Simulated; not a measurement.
# OH on the 1x1 (111) surface of fcc Au (the real clean face reconstructs), one in a 2x2 cell, started at the site 'hollow Au-Au-Au over Au at depth 4.8 Å'

Calculation: r2SCAN, at the PBE geometry and the start's symmetry (plane waves to 500 eV, PAW).

Model: 18-atom slab, 7.2 Å thick at the start under the adsorbate (thin: gaps and levels are the slab's own), 6x6x1 mesh, Fermi-Dirac 0.1 eV, dipole correction, single point; no symmetry held, on the structure that PBE left; spin-polarised, no spin-orbit, no U, no dispersion correction. The starting moment vanished. The program's check for a lower electronic state was not made. At the end it is bonded to 2 Au. In PBE it is, or lies within 0.03 eV of, the lowest of the starts that converged; the order may differ at this level.

```json
{
 "adsorption energy against H2O(g) − ½ H2(g) at the same level": "1.13 eV",
 "work_function_of_the_top_face": "5.32 eV",
 "change_of_the_work_function": "0.18 eV",
 "change_of_the_step_from_the_bottom_to_the_top_vacuum_level_against_the_clean_slab": "0.13 eV",
 "height of the binding atom over the mean of the host atoms within 0.3 Å of the top one": "1.780 Å",
 "magnetic_moment_of_the_cell": "0.00 μB",
 "nearest_host_atoms_of_the_binding_atom": "Au at 2.28 Å, Au at 2.28 Å, Au at 3.06 Å",
 "note": "in the relaxation the adsorbate left its starting site by 0.9 Å",
 "cost": "about 40 core-minutes (a rough figure)"
}
```

A negative adsorption energy means that the adsorbate is more stable on the surface than in its reference.
